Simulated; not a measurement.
PBE against r2SCAN: IrS$_{2}$, Ir → Ru

The reference is IrS2 in the fluorite structure (space group Fm-3m, No. 225; a = 5.8330 Å).

(Cell as relaxed with PBE.)

Levels (PAW): PBE (420 eV, spin-orbit coupling left out); r2SCAN (500 eV, no spin-orbit coupling).

Each level relaxes its own structure.

| base | PBE | r2SCAN |
|---|---|---|
| volume per atom | 16.54 Å³ | 16.39 Å³ |
| lattice parameter a | 5.833 Å | 5.815 Å |
| band gap | zero | zero |

The change: full substitution Ir → Ru; the structure is relaxed again.

```csv
quantity,PBE,r2SCAN
volume per atom,15.70 Å³,15.62 Å³
space group,Fm-3m (No. 225),Fm-3m (No. 225)
```

PBE's volume per atom lies 0.09 Å³ above r2SCAN's (0.5 %); the space group is that of the start, which both relaxations keep. Neither level is exact; r2SCAN is the comparison here, not a measurement.

A substituted structure can be a hypothetical phase: it was relaxed in the symmetry of its start and not tested for stability. Run without spin polarisation: IrS2 and RuS2. IrS2 in this structure type is a model phase that may not exist. IrS2 has an odd number of electrons per primitive cell here, so without spin polarisation its gap is zero with either functional.
